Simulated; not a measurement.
The starting structures come from a database of crystals and need not be the phases stable at ambient conditions.

**Evanescent states of NaInH8(NF3)2 (Fm-3m, not sure to be the ambient phase, 18 atoms a cell, 9.0 Å³ an atom, -3 GPa at this level) along the normal of (111)**

These are r2SCAN (plane waves, PAW) values and carry that method's errors.

No gap correction and no spin-orbit coupling; mid-gap values are interpolated between computed energies.

Energies count from the valence-band top; κ is the least over a 6×6 mesh across the current.

```tsv
E (eV)	κ (1/Å)	where
0.14	0.252	off Γ
0.41	0.353	Γ
0.68	0.397	Γ
0.94	0.429	Γ
1.22	0.453	Γ
1.49	0.470	Γ
1.75	0.482	Γ
2.02	0.490	Γ
2.29	0.494	Γ
2.56	0.494	Γ
2.83	0.491	Γ
3.10	0.485	Γ
3.38	0.476	Γ
3.65	0.464	Γ
3.92	0.448	Γ
4.18	0.429	Γ
4.46	0.405	Γ
4.72	0.376	Γ
5.00	0.340	Γ
5.26	0.294	Γ
5.54	0.234	Γ
5.80	0.138	Γ
```

Question: How thick must the barrier be to attenuate the transmission by 10^4 when the electrodes' Fermi level lies at 1.75 eV, and what attenuation does that film give at 4.72 eV?

Answer: d = 4 ln 10 / (2 × 0.482) = 9.6 Å. At 4.72 eV it gives 4 × 0.376/0.482 = 3.1 decades.
